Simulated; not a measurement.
The (111) face of alpha gallium can be cut between different planes. Symmetric, stoichiometric slabs relaxed in the 1x1 cell (27.2 Å²): top plane Ga, 0.49 Å over the next in the ideal cut; top plane Ga, 1.56 Å over the next in the ideal cut.

Computed with PBE (plane waves to 420 eV, PAW).

**Question.** Rank these by surface energy (lowest first), as PBE gives it.

**Answer.** the cut with an outer spacing of 1.56 Å (0.54 J/m²), the cut with an outer spacing of 0.49 Å (0.60 J/m²). The order rests on relaxation: atoms of the cut with the 1.56 Å spacing move by up to 1.9 Å, so its surface is rebuilt. Unrelaxed, that cut is the higher one, at 0.84 against 0.66 J/m².
